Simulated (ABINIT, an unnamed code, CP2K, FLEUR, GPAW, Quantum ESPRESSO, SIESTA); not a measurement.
## CsGeBr₃ (P1, 5 atoms in the cell) computed with different codes at matched settings

Self-consistent single point, at a second geometry (lattice scaled by 0.98). First geometry:

```
CELL_PARAMETERS angstrom
      5.53333     0.00000     0.00000
      0.00000     5.53333     0.00000
      0.00000     0.00000     5.53333
ATOMIC_POSITIONS crystal
  Cs 0.00177 0.00335 0.99887
  Ge 0.50376 0.48010 0.51087
  Br 0.51306 0.52148 0.99795
  Br 0.00450 0.51031 0.49196
  Br 0.47691 0.98476 0.50035
```

Shared settings, as the unnamed code writes them: kpoints.mp_grid.grid = 3 3 3; scf.occupations.method = fermi_dirac; scf.occupations.width = 0.01 eV. Potentials and cutoffs stand in the table.

```csv
code,model,ΔF from the first geometry (meV/atom),pressure (GPa),largest force (eV/Å),gap on the mesh (eV),cutoff
FLEUR,"PBEsol, all-electron FLAPW (FLEUR), scalar-relativistic valence",-4.9,–,–,3.265,Kmax 4.2 1/bohr
ABINIT,"PBEsol, norm-conserving pseudopotentials (PseudoDojo nc-sr-04 PBEsol standard)",-6.4,0.29,0.319,3.253,78 Ry
CP2K,"PBEsol, GPW, DZVP-MOLOPT-SR-GTH basis, GTH-PBE potentials (GTH_POTENTIALS)",4.9,1.30,0.332,3.313,grid 500 Ry
SIESTA,"GGA PBEsol, numerical atomic orbitals DZP, PseudoDojo PBEsol standard norm-conserving potentials (rewritten from UPF to PSML)",-7.0,0.35,0.298,3.290,grid 300 Ry
GPAW,"PBEsol, GPAW PAW datasets PBEsol (made by gpaw-setup)",-6.4,0.28,0.320,3.247,550 eV
Quantum ESPRESSO,"PBEsol, PseudoDojo standard norm-conserving (PBESOL) pseudopotentials",-6.4,0.29,0.319,3.253,80 Ry
unnamed code,"PBEsol, PAW files made with PBE",-6.4,0.29,0.319,3.250,420 eV
```

Size of the force on each atom (eV/Å): Sizes of forces hide their directions.

```json
[
 {"code": "ABINIT", "Cs1": "0.029", "Ge2": "0.164", "Br3": "0.249", "Br4": "0.210", "Br5": "0.319"},
 {"code": "CP2K", "Cs1": "0.035", "Ge2": "0.141", "Br3": "0.245", "Br4": "0.202", "Br5": "0.332"},
 {"code": "SIESTA", "Cs1": "0.076", "Ge2": "0.149", "Br3": "0.250", "Br4": "0.190", "Br5": "0.298"},
 {"code": "GPAW", "Cs1": "0.031", "Ge2": "0.170", "Br3": "0.253", "Br4": "0.212", "Br5": "0.320"},
 {"code": "Quantum ESPRESSO", "Cs1": "0.029", "Ge2": "0.164", "Br3": "0.249", "Br4": "0.210", "Br5": "0.319"},
 {"code": "unnamed code", "Cs1": "0.030", "Ge2": "0.166", "Br3": "0.251", "Br4": "0.211", "Br5": "0.319"}
]
```

A dash marks a value that a program does not give, or that is left out as unsure.

Gaps are read on the Γ-centred 3 × 3 × 3 mesh, which misses the zone corner R, where near-cubic halide perovskites such as this one have their band edges. The true gap at this level is far smaller, and the values here only compare the codes at the same k-points.

The spread over the programs that give each value: ΔF from the first geometry within 11.9 meV/atom; pressure within 1.02 GPa; largest force within 0.034 eV/Å; gap on the mesh within 0.066 eV.

CP2K and SIESTA use small atom-centred bases, whose incompleteness enters pressures, forces and empty levels differently from a plane-wave cutoff. FLEUR treats all electrons, but the usual bases taken here (sphere radii, linearisation, local orbitals, empty states) were not tested for convergence, so the values are no reference for the others. The unnamed code's pressure is given at a fixed set of plane waves, as the other plane-wave codes print theirs. In the pressure, CP2K (by 1.01) lies more than 1 GPa from the median of the plane-wave programs. In the force vectors, SIESTA (by 0.092) lies more than 0.08 eV/Å from the median of the plane-wave programs.

The starting cell comes from a database of computed structures (which also holds hypothetical and non-ambient phases and stackings), without a prior relaxation at this level. Its atoms were displaced at random from the sites of space group no. 221. For this run, on top of that: lattice scaled by 0.98.

Keys are those of the unnamed code.
